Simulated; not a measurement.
Model: beta-cristobalite SiO2(111) with single silanols, 2x2 cell, lowest Si atoms H-capped and held; cell 10.3 x 10.3 Å at 60°; in-plane lattice constant set by hand; about 7 Å thick over the host's atoms, 24 atoms held. Method: PBE-D3(BJ) (plane waves to 420 eV, PAW). k mesh 1 x 1 x 1. The slab states were run without spin polarisation. Slab thickness, cell and mesh are as stated and are not converged limits. No zero-point or entropy terms are included. Each state was relaxed from one prepared geometry.

One H2O a cell is brought to the surface left by an earlier step (SiH2Cl2 exchanges a ligand with a surface O-H group and HCl forms), after HCl has left. Relaxed result near the molecule:

| atom | x (Å) | y (Å) | z (Å) |
|---|---|---|---|
| Si(12) | 7.358 | 4.547 | 7.614 |
| O(28) | 11.041 | 5.200 | 7.519 |
| O(29) | 5.878 | 5.211 | 7.499 |
| O(48) | 4.874 | 8.502 | 9.182 |
| H(49) | 5.257 | 9.084 | 9.855 |
| O(50) | 7.559 | 4.252 | 9.218 |
| O(52) | 2.514 | 4.229 | 9.230 |
| H(53) | 3.191 | 4.813 | 9.670 |
| H(55) | 9.927 | 7.809 | 9.548 |
| Si(a0) | 8.799 | 3.991 | 10.261 |
| Cl(a2) | 9.598 | 5.801 | 10.885 |
| H(a3) | 9.890 | 3.221 | 9.610 |
| H(a4) | 8.250 | 3.333 | 11.470 |
| O(b0) | 4.495 | 5.793 | 10.261 |
| H(b1) | 5.309 | 5.372 | 9.933 |
| H(b2) | 4.547 | 6.709 | 9.914 |

What is the adsorption energy against the free H2O and the slab before, and how much of it is dispersion?

-0.69 eV (negative: bound); the D3 term gives -0.15 eV of it. Its closest contacts to the rest of the cell: O(b0)...H(53) 1.73 Å, H(b2)...O(48) 1.96 Å, H(b1)...H(53) 2.21 Å.

The cristobalite slab is an idealised model of a hydroxylated silica surface, not a relaxed bulk phase.
